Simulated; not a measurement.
Starting geometry of a relaxation of a model of amorphous IGZO (In$_{7}$Ga$_{9}$Zn$_{12}$O$_{35}$), as a machine-learned potential (CHGNet) left it. It is a model cell: composition and starting density were chosen by hand, and all elements were melted together. Formal charges leave 2 electrons over.

```
Ga9In7Zn12O35
1.0
    9.23458     0.00000     0.00000
    0.00000     9.23458     0.00000
    0.00000     0.00000     9.23458
In Ga Zn O
7 9 12 35
Direct
  0.22678   0.03795   0.85562
  0.02683   0.16710   0.62416
  0.96609   0.85399   0.52448
  0.30099   0.95685   0.46031
  0.08916   0.13463   0.21930
  0.85750   0.01146   0.91057
  0.12213   0.71261   0.80856
  0.39663   0.65893   0.99852
  0.70812   0.10868   0.24567
  0.39923   0.26670   0.16285
  0.66502   0.10273   0.61818
  0.28061   0.59252   0.34088
  0.58722   0.31339   0.84784
  0.06597   0.50182   0.10075
  0.75549   0.64851   0.78571
  0.59893   0.46880   0.20897
  0.07547   0.80536   0.14394
  0.60730   0.80595   0.46044
  0.88491   0.61880   0.32651
  0.39534   0.95676   0.13952
  0.26228   0.38298   0.83232
  0.71476   0.78886   0.12914
  0.41852   0.61685   0.61883
  0.73441   0.36638   0.51092
  0.06384   0.50846   0.55288
  0.91518   0.36284   0.84286
  0.37518   0.28978   0.51856
  0.54963   0.88738   0.79774
  0.61062   0.26749   0.15876
  0.79737   0.81161   0.37419
  0.06509   0.88848   0.94149
  0.65224   0.11913   0.83955
  0.39937   0.74037   0.42562
  0.01236   0.17536   0.85982
  0.51515   0.96905   0.59447
  0.08140   0.48601   0.90001
  0.32819   0.60499   0.81401
  0.87866   0.06366   0.14146
  0.92441   0.36957   0.61466
  0.93302   0.67393   0.68317
  0.73217   0.45988   0.86116
  0.71756   0.50350   0.36104
  0.35854   0.16263   0.35206
  0.17920   0.89119   0.66004
  0.60807   0.69332   0.65869
  0.08210   0.66274   0.40530
  0.27627   0.48307   0.52971
  0.06921   0.05065   0.43819
  0.23537   0.63177   0.12952
  0.73756   0.16308   0.43596
  0.56610   0.30108   0.63651
  0.85049   0.00471   0.66461
  0.25144   0.21513   0.69572
  0.21247   0.92300   0.24285
  0.92617   0.65371   0.12002
  0.27187   0.14259   0.06270
  0.73219   0.81358   0.90829
  0.39101   0.86454   0.94105
  0.59153   0.94774   0.20867
  0.06974   0.36164   0.23530
  0.57115   0.62922   0.09099
  0.40715   0.44318   0.27121
  0.43050   0.36493   0.95978
```

All values below come from PBE, scalar-relativistic without spin-orbit coupling (plane waves to 420 eV, PAW). Sampling: the zone centre alone; Fermi-Dirac width 0.02 eV; no spin polarisation. The cell is held.

Cut-offs for bonds: In-In 3.12 Å, In-Ga 2.90 Å, In-Zn 2.90 Å, In-O 2.78 Å, Ga-Ga 2.68 Å, Ga-Zn 2.68 Å, Ga-O 2.30 Å, Zn-Zn 2.68 Å, Zn-O 2.56 Å, O-O 1.58 Å. Two cations that share two anions don't count as bonded, nor two that share one unless they lie closer than In-In 3.04 Å, In-Ga 2.82 Å, In-Zn 2.82 Å, Ga-Ga 2.61 Å, Ga-Zn 2.61 Å, Zn-Zn 2.61 Å.

**Question.** What does the relaxation do?

**Answer.** The energy falls by 15 meV/atom in 28 steps, and the largest force component goes from 0.31 to 0.024 eV/Å. Self-consistency was reached. Stress components of up to 4.4 GPa stay. Mean coordination at one set of cut-offs (metal atoms count anions alone where O, N, F or Cl are present): In 5.57 to 5.43, Ga 4.33 to 4.22, Zn 4.17 to 4.17, O 3.66 to 3.60.

**Question.** Which 6 atoms move most, and how (Å, apart from the cell's own change and a common shift)?

**Answer.** 
```json
[
 {"atom": "O58", "dx": "0.18", "dy": "1.13", "dz": "0.09"},
 {"atom": "O37", "dx": "0.40", "dy": "0.90", "dz": "0.11"},
 {"atom": "O60", "dx": "-0.80", "dy": "0.34", "dz": "-0.20"},
 {"atom": "O56", "dx": "-0.56", "dy": "0.54", "dz": "0.41"},
 {"atom": "In5", "dx": "-0.68", "dy": "0.40", "dz": "0.11"},
 {"atom": "O47", "dx": "0.00", "dy": "-0.09", "dz": "0.71"}
]
```
